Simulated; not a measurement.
A stack in vacuum: 2 layers of ZnO-ML, started at antiparallel, shifted by (1/3,2/3) (facing O atop O, which symmetry holds and which is mostly a maximum against sliding; ZnO-ML a predicted or substrate-bound sheet, here free).

Levels used, each named beside its values: PBE+D3(BJ) (plane waves to 420 eV, PAW); HSE06 (plane waves to 420 eV, PAW). Geometries and values that name no level are of the first. No value includes spin–orbit coupling; PBE gaps are too small against experiment. Its k-point mesh 12×12×1, Fermi–Dirac width 0.01 eV. HSE06 ran on meshes of its own (9×9×1); its edges and gaps are taken over the mesh and over extra points off it, mostly where PBE has its edges. A dipole correction is on.

Problem. Predict its spacing, binding and gap.

Solution. gap between facing atomic planes: 3.38 Å
step of the vacuum level across the stack (top less bottom): 0.00 eV
interaction energy of the frozen layers: -14.5 meV/Å²
interaction energy without the D3 term at this geometry: +2.2 meV/Å²
PBE gap over the mesh and listed points off it: 1.18 eV, direct
valence and conduction edges under the vacuum level of the lower face: 5.26 and 4.08 eV
HSE06 gap at the same geometry: 2.79 eV
